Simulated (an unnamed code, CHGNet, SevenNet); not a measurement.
C axis length of MoS₂ (R3m, No. 160, the 3R polytype, start mp-1434; 3 atoms in the primitive cell, c axis of the hexagonal cell with three layers; the common 2H polytype has another space group) at several levels of theory

No measured value is used here.

```
level (code)          value (Å)
-------------------  ----------
CHGNet-r²SCAN            19.570
SevenNet-0               21.398
SevenNet-l3i5            22.706
LDA (unnamed code)             17.978
PBE (unnamed code)             22.163
PBEsol (unnamed code)      (withheld)
PBE-D3(BJ) (unnamed code)      17.993
PBE-D4 (unnamed code)      (withheld)
```

**Question.** What belongs in the gaps?

**Answer.** 
- PBEsol (unnamed code), value (Å): 18.853
- PBE-D4 (unnamed code), value (Å): 18.114

The crystal itself was run without spin with LDA, PBE, PBEsol, PBE-D3(BJ), PBE-D4; a magnetic state was not tried in these runs. CHGNet-r²SCAN, SevenNet-0, SevenNet-l3i5, LDA, PBE, PBEsol, PBE-D3(BJ), PBE-D4: the relaxation could not lower the start's symmetry, so the cell can be a saddle point above a distorted one. SevenNet-0 and SevenNet-l3i5 were trained on PBE data and give a long c axis like PBE's, which lacks the dispersion that binds the layers. The unnamed code's density-functional and Hartree–Fock values are scalar-relativistic unless marked +SOC, with PAW data made under PBE.

Machine-learned potentials (CHGNet-r²SCAN, SevenNet-0, SevenNet-l3i5) are trained on DFT data: a solid inside that data is no test of them.

A start named mp-… is a Materials Project structure, which need not be a measured phase.
